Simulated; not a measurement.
Start from NbN in the rock salt structure (space group Fm-3m, No. 225; a = 4.4122 Å; relaxed with 0.1 eV smearing). Axes: x, y, z lie along the cube axes.

The values are results of r2SCAN, no spin-orbit coupling, earlier PAW set, not measurements.

A first run, uniaxial strain ε_yy = −1.57 %, gives secant values C11 ≈ 750 GPa and C12 ≈ 150 GPa from its stress. A second run applies isotropic strain −1.63 %.

Task: What does linear elasticity predict for the bulk modulus −ΔP/(ΔV/V₀) in the second run, and what does the run give?

Result: Linear elasticity: (C11 + 2 C12)/3 = 350 GPa. The run gives 370 GPa; any difference comes from nonlinear terms at these strains and numerical noise.

Stability against distortions was not tested. All final runs are without spin polarisation.
